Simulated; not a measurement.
Cubic perovskite KZnF₃, relaxed (plane waves) with several semilocal functionals. Each gives its own volume and its own bulk modulus:

| level | V0 (Å³/atom) | bulk modulus B0 (GPa) | ln V0 | ln B0 |
|---|---|---|---|---|
| LDA | 12.544 | 95.58 | 2.5292 | 4.5600 |
| r²SCAN | 13.250 | 84.64 | 2.5840 | 4.4384 |
| PBE | 14.063 | 69.91 | 2.6435 | 4.2472 |

Task: Fit a straight line to ln B0 against ln V0. What does it predict for PBEsol, whose volume is 13.308 Å³/atom?

Result: With x = ln V0 and y = ln B0: means 2.58557 and 4.41520; Σ(Δx Δy) = -0.01793, Σ(Δx²) = 0.006536, so the slope is -2.74. At x = 2.5884 the line gives y = 4.41520 + (-2.74) × (2.5884 − 2.58557) = 4.4074, or 82.06 GPa. The run with PBEsol gives 79.77 GPa, -2.8 % from the line. The rows used scatter about it by up to 1.9 %, while the largest value lies 37 % above the smallest. For comparison, PBE's own equation of state has B′ = 4.7, the slope −d ln B/d ln V at a fixed functional; the two needn't agree, since functionals also differ at one volume.

Measured: 80 GPa (measured, temperature not stated, not corrected to a static lattice, (C11+2C12)/3; as tabulated in Vaitheeswaran et al. (2016), arXiv:1609.00541).

The program's density-functional and Hartree–Fock values are scalar-relativistic unless marked +SOC, with PAW data made under PBE.

The program is a code for electronic structure.
